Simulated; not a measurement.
# KZnF3: stress against strain

KZnF3 (cubic perovskite, Pm-3m, 14.063 Å³/atom at rest) under an equal strain ε in the (111) plane with the normal axis free, as in a coherent film. PBE in a plane-wave DFT program (PAW, default set), 420 eV, 8×8×8 Γ-centred mesh, Fermi-Dirac smearing 0.05 eV; ions are relaxed within the symmetry of each cell. Stress is positive for a compressed cell.

Here s stands for strain and y for stress xx.

```csv
strain (%),stress xx (GPa)
-1.00,1.23
-0.50,0.61
0.00,0.01
0.50,-0.59
1.00,-1.16
2.50,?
```

Fit y against s with a straight line, and predict the withheld value at s = 2.50.

Means: s 0, y 0.020. About the means, the sum of products is -2.9900 and the sum of squares of s is 2.5000; the slope is their ratio. Least squares gives y = 0.020 - 1.1960·s. Residuals (row less fit): 0.014, -0.008, -0.010, -0.012, 0.016; standard error 0.016 (degrees of freedom: 3). The slope gives the biaxial elastic modulus of this plane = 120 ± 1.0 GPa. At the withheld row, y = 0.020 - 1.1960 × 2.5 = -2.970 GPa. The calculation gives -2.81 GPa, 0.160 GPa above the prediction (4.0 % of the range of y in the table). The row lies outside the fitted rows, so this is an extrapolation. From the scatter of the fitted rows alone, a prediction at this place has a standard error of 0.031 GPa, so the miss is 5.2 times that.

One order more, fitted to all 11 runs of the series, follows each within 0.01, so the miss is the next term of a smooth law. The primitive cell can neither tilt nor turn polar against its symmetry, as such crystals can under strain. Rows are the converged runs of the series near zero and its far end; series whose fitted rows scatter by over a few per cent of the range, as at a crossing or softening among them, aren't shown in this form. Most that stay on the fit to the last digits aren't either.
